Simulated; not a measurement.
wurtzite GaN, (10-10) cell, strained to SiC +1.0% (held in plane at the lattice of SiC strained by +1 %): strain -2.96 and -2.26 % in plane, +1.70 % along the normal after relaxing.

```xyz
8
Lattice="3.1229 0.0000 0.0000 0.0000 5.1250 0.0000 0.0000 0.0000 5.6687" Properties=species:S:1:pos:R:3 pbc="T T T"
Ga     0.0000    -0.0090    -0.0074
N      0.0000     1.9360    -0.0259
Ga     1.5614     2.5535     0.9522
N      1.5614     4.4985     0.9707
Ga     1.5614    -0.0090     2.8269
N      1.5614     1.9360     2.8084
Ga     0.0000     2.5535     3.7866
N      0.0000     4.4985     3.8051
```

Levels used, each named beside its values: PBE (plane waves to 420 eV, PAW); r2SCAN (plane waves to 500 eV, PAW); PBE with spin-orbit coupling (plane waves to 420 eV, PAW); HSE06 (plane waves to 420 eV, PAW); HSE06 with spin-orbit coupling (plane waves to 420 eV, PAW). Geometries and values that name no level are of the first. Values not marked SOC have no spin–orbit coupling; PBE gaps are too small against experiment. Its k-point mesh 10×6×6, Fermi–Dirac width 0.01 eV. HSE06 ran on meshes of its own (6×4×4, 5×3×3); its edges and gaps are taken over the mesh and over extra points off it, mostly where PBE has its edges.

All levels ran on one geometry.

```
level        mesh  gap (eV)  valence edge over the mean potential (eV)  conduction edge (eV)
---------  ------  --------  -----------------------------------------  --------------------
PBE        10×6×6      1.84                                       4.59                  6.43
r2SCAN     10×6×6      2.25                                       4.32                  6.57
HSE06       6×4×4       ___                                        ___                   ___
PBE+SOC    10×6×6      1.84                                       4.59                  6.43
HSE06+SOC   5×3×3       ___                                        ___                   ___
```

Q: Complete the blanks.

A: 
- HSE06, gap (eV): 3.10
- HSE06, valence edge over the mean potential (eV): 3.76
- HSE06, conduction edge (eV): 6.86
- HSE06+SOC, gap (eV): 3.11
- HSE06+SOC, valence edge over the mean potential (eV): 3.76
- HSE06+SOC, conduction edge (eV): 6.87
